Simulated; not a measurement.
PbTe: response to strain

Start from PbTe in the rock salt structure (space group Fm-3m, No. 225; a = 6.569 Å). Axes: x, y, z lie along the cube axes.

Strains are applied to the cell and any free atomic positions relax; under biaxial strain the out-of-plane vector relaxes too.

Level of theory: PBE/PAW, no spin-orbit coupling.

| biaxial strain, plane normal [111], relaxed out of plane (%) | band gap (eV) |
|---|---|
| -2.5 | 0.42 |
| -2.08 | 0.50 |
| -1.67 | 0.58 |
| -1.25 | 0.65 |
| -0.83 | ? |
| -0.42 | 0.77 |
| 0 | 0.83 |

**Question.** Fit E_g = E₀ + Dε (ε in %) to the rows shown and predict the withheld row.

**Answer.** Least squares on the printed values gives E₀ = 0.84 eV, D = 162 meV per % of strain (largest residual 0.01 eV); this predicts 0.70 eV, and the run gives 0.71 eV, in agreement.

With Pb and Te present, leaving out spin-orbit coupling can change the band edges. Whether these cells are dynamically stable was not tested.
